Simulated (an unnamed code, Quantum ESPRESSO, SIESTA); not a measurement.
**One structure in several programs: YSF (P1, 6 atoms in the cell)**

Self-consistent single point, at a second geometry (atoms moved at random). First geometry:

```xyz
6
Lattice="3.7647 0.0000 0.0000 0.0000 3.7647 0.0000 0.0000 0.0000 6.8117" Properties=species:S:1:pos:R:3 pbc="T T T"
Y      0.0000     1.8823     1.5478
Y      1.8823     0.0000     5.2638
S      0.0000     1.8823     4.3974
S      1.8823     0.0000     2.4143
F      0.0000     0.0000     0.0000
F      1.8823     1.8823     0.0000
```

Second geometry:
```xyz
6
Lattice="3.7647 0.0000 0.0000 0.0000 3.7647 0.0000 0.0000 0.0000 6.8117" Properties=species:S:1:pos:R:3 pbc="T T T"
Y      0.0260     1.9308     1.4789
Y      1.9525    -0.0493     5.3008
S     -0.0155     1.8770     4.4153
S      1.8393    -0.0185     2.4080
F     -0.0243     0.0123     0.0295
F      1.8691     1.8947    -0.0092
```

Shared settings, as the unnamed code writes them: kpoints.mp_grid.grid = 6 6 4; scf.occupations.method = fixed. Potentials and cutoffs stand in the table.

```tsv
code	model	ΔF from the first geometry (meV/atom)	pressure (GPa)	largest force (eV/Å)	gap on the mesh (eV)	cutoff
SIESTA	GGA PBEsol, numerical atomic orbitals TZP, PseudoDojo PBEsol standard norm-conserving potentials (rewritten from UPF to PSML)	15.2	-3.06	0.929	1.315	grid 300 Ry
unnamed code	PBEsol, PAW files made with PBE	15.7	-1.70	0.946	1.349	default
Quantum ESPRESSO	PBEsol, SSSP 1.1.2 efficiency (PBE) pseudopotentials	15.9	-1.65	0.955	1.341	40 Ry
```

Size of the force on each atom (eV/Å): Sizes of forces hide their directions.

| code | Y1 | Y2 | S3 | S4 | F5 | F6 |
|---|---|---|---|---|---|---|
| SIESTA | 0.929 | 0.822 | 0.423 | 0.460 | 0.260 | 0.138 |
| unnamed code | 0.946 | 0.834 | 0.355 | 0.411 | 0.230 | 0.112 |
| Quantum ESPRESSO | 0.955 | 0.841 | 0.356 | 0.412 | 0.231 | 0.113 |

Gaps are read on the mesh.

The spread over the programs that give each value: ΔF from the first geometry within 0.7 meV/atom; pressure within 1.41 GPa; largest force within 0.026 eV/Å; gap on the mesh within 0.034 eV.

SIESTA uses small atom-centred bases, whose incompleteness enters pressures, forces and empty levels differently from a plane-wave cutoff. The unnamed code's pressure is given at a fixed set of plane waves, as the other plane-wave codes print theirs; with its correction for the finite basis it is -1.54 GPa. In the pressure, SIESTA (by 1.39) lies more than 1 GPa from the median of the plane-wave programs. In the force vectors, SIESTA (by 0.095) lies more than 0.08 eV/Å from the median of the plane-wave programs.

The starting cell comes from a database of computed structures (which also holds hypothetical and non-ambient phases and stackings), without a prior relaxation at this level. Its lattice was rescaled by a random factor within 2.5 % of one. For this run, on top of that: atoms moved at random.

Left out of this page: CP2K (unsound by tests on forces, stress, charge or solver warnings).

Keys are those of the unnamed code.
